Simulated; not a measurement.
```yaml
crystal:
  lattice:
    - [7.26807, 0.00000, 0.00000]
    - [0.00000, 6.82890, 0.00000]
    - [0.00000, 0.00000, 30.57334]
  atoms:
    - { symbol: In, position: [0.99694, 0.98806, 0.99985] }
    - { symbol: As, position: [0.01234, 0.37041, 0.99802] }
    - { symbol: In, position: [0.66973, 0.48806, 0.99985] }
    - { symbol: As, position: [0.65432, 0.87041, 0.99802] }
    - { symbol: In, position: [0.50429, 0.98052, 0.07268] }
    - { symbol: As, position: [0.50734, 0.36476, 0.07263] }
    - { symbol: In, position: [0.16238, 0.48052, 0.07268] }
    - { symbol: As, position: [0.15932, 0.86476, 0.07263] }
    - { symbol: In, position: [0.99933, 0.98216, 0.14643] }
    - { symbol: As, position: [0.01122, 0.36560, 0.14722] }
    - { symbol: In, position: [0.66733, 0.48216, 0.14643] }
    - { symbol: As, position: [0.65545, 0.86560, 0.14722] }
    - { symbol: In, position: [0.49761, 0.98324, 0.22096] }
    - { symbol: As, position: [0.51269, 0.36643, 0.22096] }
    - { symbol: In, position: [0.16906, 0.48324, 0.22096] }
    - { symbol: As, position: [0.15398, 0.86643, 0.22096] }
    - { symbol: In, position: [0.99933, 0.98216, 0.29549] }
    - { symbol: As, position: [0.01122, 0.36560, 0.29470] }
    - { symbol: In, position: [0.66733, 0.48216, 0.29549] }
    - { symbol: As, position: [0.65545, 0.86560, 0.29470] }
    - { symbol: In, position: [0.50429, 0.98052, 0.36923] }
    - { symbol: As, position: [0.50734, 0.36476, 0.36929] }
    - { symbol: In, position: [0.16238, 0.48052, 0.36923] }
    - { symbol: As, position: [0.15932, 0.86476, 0.36929] }
    - { symbol: In, position: [0.99694, 0.98806, 0.44207] }
    - { symbol: As, position: [0.01234, 0.37041, 0.44389] }
    - { symbol: In, position: [0.66973, 0.48806, 0.44207] }
    - { symbol: As, position: [0.65432, 0.87041, 0.44389] }
    - { symbol: Cd, position: [0.49510, 0.00883, 0.51442] }
    - { symbol: S, position: [0.50837, 0.38675, 0.51433] }
    - { symbol: Cd, position: [0.17157, 0.50883, 0.51442] }
    - { symbol: S, position: [0.15830, 0.88675, 0.51433] }
    - { symbol: Cd, position: [0.99261, 0.01463, 0.58359] }
    - { symbol: S, position: [0.00573, 0.38987, 0.58386] }
    - { symbol: Cd, position: [0.67406, 0.51463, 0.58359] }
    - { symbol: S, position: [0.66094, 0.88987, 0.58386] }
    - { symbol: Cd, position: [0.49694, 0.01388, 0.65262] }
    - { symbol: S, position: [0.50304, 0.39045, 0.65188] }
    - { symbol: Cd, position: [0.16972, 0.51388, 0.65262] }
    - { symbol: S, position: [0.16362, 0.89045, 0.65188] }
    - { symbol: Cd, position: [0.99861, 0.01279, 0.72096] }
    - { symbol: S, position: [0.00180, 0.38972, 0.72096] }
    - { symbol: Cd, position: [0.66805, 0.51279, 0.72096] }
    - { symbol: S, position: [0.66486, 0.88972, 0.72096] }
    - { symbol: Cd, position: [0.49694, 0.01388, 0.78929] }
    - { symbol: S, position: [0.50304, 0.39045, 0.79004] }
    - { symbol: Cd, position: [0.16972, 0.51388, 0.78929] }
    - { symbol: S, position: [0.16362, 0.89045, 0.79004] }
    - { symbol: Cd, position: [0.99261, 0.01463, 0.85833] }
    - { symbol: S, position: [0.00573, 0.38987, 0.85805] }
    - { symbol: Cd, position: [0.67406, 0.51463, 0.85833] }
    - { symbol: S, position: [0.66094, 0.88987, 0.85805] }
    - { symbol: Cd, position: [0.49510, 0.00883, 0.92750] }
    - { symbol: S, position: [0.50837, 0.38675, 0.92759] }
    - { symbol: Cd, position: [0.17157, 0.50883, 0.92750] }
    - { symbol: S, position: [0.15830, 0.88675, 0.92759] }
```

Methods: PBE (plane waves to 420 eV, PAW); HSE06 (plane waves to 420 eV, PAW). Geometries and values that name no level are of the first. No spin–orbit coupling; PBE gaps are too small against experiment. Its k-point mesh 4×5×1, Fermi–Dirac width 0.01 eV. HSE06 ran on meshes of its own (3×3×1, 3×3×5); its edges and gaps are taken over the mesh and over extra points off it, mostly where PBE has its edges.

This cell holds two materials in layers. Name them, and give its gap and band alignment.

A (11-20) superlattice of 7 layers of InAs and 7 of CdS (both in the wurtzite type), in-plane lattice that of CdS; the cell holds In14As14Cd14S14 (InAs held in this type, which need not be the stable form). Offsets are the edge of CdS less that of InAs.
- PBE gap of the superlattice over the mesh and listed points off it: under 0.05 eV, a closing that PBE's small gaps can cause
- HSE06 gap of the superlattice over the mesh and listed points off it: 0.57 eV
- valence offset with the HSE06 line-up: -1.60 eV
- conduction offset with the HSE06 line-up: +0.14 eV
